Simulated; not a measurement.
Base system: InSb in the zinc blende structure (space group F-43m, No. 216; a = 6.635 Å). Axes: x, y, z lie along the cube axes.

Level of theory: PBE/PAW, no SOC.

Base values:

The pressure is 0.0 GPa and the shortest interatomic distance is 2.873 Å.

It is then changed as follows: strain tensor (xx, yy, zz, yz, xz, xy) = (+0.55, −2.20, +0.12, +1.11, −0.99, −0.14) %, atoms relaxed at fixed cell.

### Question
What happens to the valley order?

### Answer
The valley order (the lowest conduction-band minima on the path, energy above the VBM, named in the base's zone) comes out as Γ 0.04 eV; L along [1-11] 0.21 eV; L along [11-1] 0.35 eV; L along [111] 0.36 eV.

### Question
What happens to the pressure?

### Answer
The pressure (mean of the normal stresses, compression positive) goes from zero to 0.6 GPa.

### Question
What does the calculation give for the shortest interatomic distance after the change?

### Answer
The shortest interatomic distance shrinks by 0.027 Å (2.873 Å → 2.846 Å).

With Sb present, leaving out spin-orbit coupling can change the band edges. Whether these cells are dynamically stable was not tested. All final runs are without spin polarisation. Gaps under 0.05 eV, about the width of the smearing, are given as zero.
